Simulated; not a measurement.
A computed series for Au: response to strain

The parent structure is Au in the fcc (Cu type) structure (space group Fm-3m, No. 225; a = 4.048 Å; relaxed with 0.1 eV smearing). Axes: x, y, z lie along the cube axes.

Strains are applied to the cell and any free atomic positions relax.

Method: LDA, PAW, 420 eV (no SOC).

Candidates:
(a) tensor shear ε_xy = +1.14 %
(b) tensor shear ε_xy = +0.57 %
(c) tensor shear ε_xy = +2.00 %

Notes on the quantities. energy relative to the base: free energy F.

Task: Order them by energy relative to the base, highest first.

Result: (c) tensor shear ε_xy = +2.00 % (+3.1 meV/atom), (a) tensor shear ε_xy = +1.14 % (+1.1 meV/atom), (b) tensor shear ε_xy = +0.57 % (+0.3 meV/atom)

No phonon test of stability was made.
